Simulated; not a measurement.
The parent structure is P (space group Cmce, No. 64; layered, stacked along the Cartesian y axis; relaxed with 0.1 eV smearing).

```yaml
crystal:
  lattice:
    - [1.66147, -5.09300, 0.00000]
    - [1.66147, 5.09300, 0.00000]
    - [0.00000, 0.00000, 4.15785]
  atoms:
    - { symbol: P, position: [0.89346, 0.10654, 0.07150] }
    - { symbol: P, position: [0.10654, 0.89346, 0.92850] }
    - { symbol: P, position: [0.39346, 0.60654, 0.42850] }
    - { symbol: P, position: [0.60654, 0.39346, 0.57150] }
```

Cartesian axes are those of the cell as printed.

Calculations: DFT with PBE-D3(BJ), PAW potentials and a 420 eV plane-wave cutoff, no spin-orbit coupling, earlier PAW set.

It is then changed as follows: uniaxial strain ε_zz = −4.53 %, all other strain components held at zero, atoms relaxed at fixed cell.

Problem. Estimate the effect on the stress, energy relative to the base and largest internal atomic displacement.

Solution. The stress (xx, yy, zz, yz, xz, xy; compression positive) amounts to (2.2, 0.0, 1.8, 0.0, 0.0, 0.0) GPa; the energy grows by 4.5 meV/atom; the largest internal atomic displacement comes out as 0.034 Å.

Whether these cells are dynamically stable was not tested.
